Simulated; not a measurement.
Here is the system:

End structure of Cu on the 1x1 (001) (indexed on the two-atom tetragonal cell) surface of TiAl (cut with top plane Al), one in a 2x2 cell, started at the site 'hollow Al-Al-Al-Al over Ti at depth 1.9 Å':

```
CELL_PARAMETERS angstrom
      5.65099     0.00000     0.00000
      0.00000     5.65099     0.00000
      0.00000     0.00000    27.50000
ATOMIC_POSITIONS crystal
  Al 0.00000 0.00000 0.35580
  Al 0.00000 0.50000 0.35580
  Al 0.50000 0.00000 0.35580
  Al 0.50000 0.50000 0.35580
  Ti 0.25000 0.25000 0.42511
  Ti 0.25000 0.75000 0.42511
  Ti 0.75000 0.25000 0.42511
  Ti 0.75000 0.75000 0.42511
  Al 0.99804 0.99804 0.49960
  Al 0.99804 0.50196 0.49960
  Al 0.50196 0.99804 0.49960
  Al 0.50196 0.50196 0.49960
  Ti 0.25000 0.25000 0.57083
  Ti 0.25000 0.75000 0.57407
  Ti 0.75000 0.25000 0.57407
  Ti 0.75000 0.75000 0.57694
  Al 0.00085 0.00085 0.64589
  Al 0.00085 0.49915 0.64589
  Al 0.49915 0.00085 0.64589
  Al 0.49915 0.49915 0.64589
  Cu 0.25000 0.25000 0.69800
```

Set-up: 21 atoms, 7.9 Å thick at the start under the adsorbate (thin: gaps and levels are the slab's own); mesh 5x5x1; 0.1 eV smearing; dipole correction on; 8 atoms held, the rest relaxed; held to the start's symmetry, so lower structures may exist; no spin, no spin-orbit, no U, no dispersion correction. At the end it is bonded to 4 Al, over a Ti atom too far below to count as bonded. In PBE it is, or lies within 0.03 eV of, the lowest of the starts that converged.

A negative adsorption energy means that the adsorbate is more stable on the surface than in its reference.

Question: Predict the change of the step from the bottom to the top vacuum level, against the clean slab from the program with PBE.

Answer: 0.14 eV

Question: Give the work function of the top face at the level PBE.

Answer: 4.31 eV

Question: Estimate the change of the work function that PBE returns for this input.

Answer: 0.18 eV

Question: What is the computed adsorption energy against an atom of fcc Cu (PBE)?

Answer: 0.12 eV
